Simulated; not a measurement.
Consider a (110) superlattice of 11 layers of ZnO and 9 of TiC (both in the rock salt type), in-plane lattice that of MgO; the cell holds Zn11O11Ti9C9 (ZnO held in this type, which need not be the stable form). TiC is a metal, and barriers are from its Fermi level to the edges of the other layer.

These are PBE (plane waves to 420 eV, PAW) values and carry that method's errors. Spin–orbit coupling is left out; the runs are not spin-polarised. Its k-point mesh 12×9×2, Fermi–Dirac width 0.05 eV.

### Question
Predict its period and band alignment.

### Answer
The period is 31.12 Å and the in-plane lattice vector is 3.008 Å. The strain of bulk ZnO held on this lattice, in plane and along the normal comes out as -1.76 %, then +1.70 %. The hole barrier (PBE) comes out as 1.28 eV. This is more than the PBE gap of the strained bulk ZnO (0.77 eV), so the Fermi level lies above the bulk conduction edge of ZnO and there is no electron barrier. PBE's too small gap favours such an alignment, in which electrons can spill from TiC into ZnO and shift the barrier itself, so it shouldn't be read as that of a real contact.
